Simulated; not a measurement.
Consider HfS2 in the CdI2 type structure (space group P-3m1, No. 164; a = 3.606 Å, c = 5.768 Å; layered, stacked along the Cartesian z axis). Axes: x lies along a and z along c of the hexagonal cell.

Computed with PBE-D3(BJ) (plane waves to 420 eV, PAW, no spin-orbit coupling).

It is then changed as follows: uniaxial strain ε_xx = +2.00 %, all other strain components held at zero; the atoms relax in the strained cell.

**Question.** Predict the stress tensor and what it implies for the stiffness.

**Answer.** Stress of the strained cell less that of the base (GPa, compression positive):
```
  -2.72    0.00    0.00
   0.00   -0.51    0.07
   0.00    0.07   -0.15
```

Then −Δσ_ii/ε with ε = 0.0200 gives secant stiffness values (nonlinear terms included at this strain): C11 ≈ 136 GPa and C12 ≈ 26 GPa.

Whether these cells are dynamically stable was not tested.

The program is a code for electronic structure.
